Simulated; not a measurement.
Start of a relaxation of (AlN)7/(ZnO)7 zinc blende (110) superlattice on ZnO (AlN and ZnO held in this type, which need not be the stable form):

```yaml
crystal:
  lattice:
    - [3.26561, 0.00000, 0.00000]
    - [0.00000, 4.61815, 0.00000]
    - [0.00000, 0.00000, 21.89403]
  atoms:
    - { symbol: Al, position: [0.00000, 0.00000, 0.00000] }
    - { symbol: N, position: [0.50000, 0.25000, 0.00000] }
    - { symbol: Al, position: [0.50000, 0.50000, 0.06828] }
    - { symbol: N, position: [0.00000, 0.75000, 0.06828] }
    - { symbol: Al, position: [0.00000, 0.00000, 0.13656] }
    - { symbol: N, position: [0.50000, 0.25000, 0.13656] }
    - { symbol: Al, position: [0.50000, 0.50000, 0.20484] }
    - { symbol: N, position: [0.00000, 0.75000, 0.20484] }
    - { symbol: Al, position: [0.00000, 0.00000, 0.27312] }
    - { symbol: N, position: [0.50000, 0.25000, 0.27312] }
    - { symbol: Al, position: [0.50000, 0.50000, 0.34140] }
    - { symbol: N, position: [0.00000, 0.75000, 0.34140] }
    - { symbol: Al, position: [0.00000, 0.00000, 0.40968] }
    - { symbol: N, position: [0.50000, 0.25000, 0.40968] }
    - { symbol: Zn, position: [0.50000, 0.50000, 0.48111] }
    - { symbol: O, position: [0.00000, 0.75000, 0.48111] }
    - { symbol: Zn, position: [0.00000, 0.00000, 0.55568] }
    - { symbol: O, position: [0.50000, 0.25000, 0.55568] }
    - { symbol: Zn, position: [0.50000, 0.50000, 0.63026] }
    - { symbol: O, position: [0.00000, 0.75000, 0.63026] }
    - { symbol: Zn, position: [0.00000, 0.00000, 0.70484] }
    - { symbol: O, position: [0.50000, 0.25000, 0.70484] }
    - { symbol: Zn, position: [0.50000, 0.50000, 0.77942] }
    - { symbol: O, position: [0.00000, 0.75000, 0.77942] }
    - { symbol: Zn, position: [0.00000, 0.00000, 0.85399] }
    - { symbol: O, position: [0.50000, 0.25000, 0.85399] }
    - { symbol: Zn, position: [0.50000, 0.50000, 0.92857] }
    - { symbol: O, position: [0.00000, 0.75000, 0.92857] }
```

Calculation: PBE (plane waves to 420 eV, PAW). Spin–orbit coupling is left out. Its k-point mesh 7×5×1, Fermi–Dirac width 0.01 eV.

Held fixed: cell quantities a, b, angles; free forces relaxed under 0.02 eV/Å.

What does it relax into, and how much energy is released?

The energy falls by 0.575 eV, and the end has space group Pmm2, which the start had and the run cannot lower.

```yaml
crystal:
  lattice:
    - [3.26561, 0.00000, 0.00000]
    - [0.00000, 4.61815, 0.00000]
    - [0.00000, 0.00000, 22.07839]
  atoms:
    - { symbol: Al, position: [0.00000, 0.99495, 0.99822] }
    - { symbol: N, position: [0.50000, 0.21990, 0.99970] }
    - { symbol: Al, position: [0.50000, 0.48447, 0.06637] }
    - { symbol: N, position: [0.00000, 0.72753, 0.06561] }
    - { symbol: Al, position: [0.00000, 0.98393, 0.13550] }
    - { symbol: N, position: [0.50000, 0.22833, 0.13578] }
    - { symbol: Al, position: [0.50000, 0.48333, 0.20484] }
    - { symbol: N, position: [0.00000, 0.72811, 0.20484] }
    - { symbol: Al, position: [0.00000, 0.98393, 0.27417] }
    - { symbol: N, position: [0.50000, 0.22833, 0.27389] }
    - { symbol: Al, position: [0.50000, 0.48447, 0.34331] }
    - { symbol: N, position: [0.00000, 0.72753, 0.34406] }
    - { symbol: Al, position: [0.00000, 0.99495, 0.41145] }
    - { symbol: N, position: [0.50000, 0.21990, 0.40998] }
    - { symbol: Zn, position: [0.50000, 0.49418, 0.47971] }
    - { symbol: O, position: [0.00000, 0.77429, 0.48082] }
    - { symbol: Zn, position: [0.00000, 0.02058, 0.55671] }
    - { symbol: O, position: [0.50000, 0.27215, 0.55766] }
    - { symbol: Zn, position: [0.50000, 0.52292, 0.63095] }
    - { symbol: O, position: [0.00000, 0.77313, 0.63066] }
    - { symbol: Zn, position: [0.00000, 0.02307, 0.70484] }
    - { symbol: O, position: [0.50000, 0.27278, 0.70484] }
    - { symbol: Zn, position: [0.50000, 0.52292, 0.77872] }
    - { symbol: O, position: [0.00000, 0.77313, 0.77902] }
    - { symbol: Zn, position: [0.00000, 0.02058, 0.85297] }
    - { symbol: O, position: [0.50000, 0.27215, 0.85202] }
    - { symbol: Zn, position: [0.50000, 0.49418, 0.92997] }
    - { symbol: O, position: [0.00000, 0.77429, 0.92885] }
```
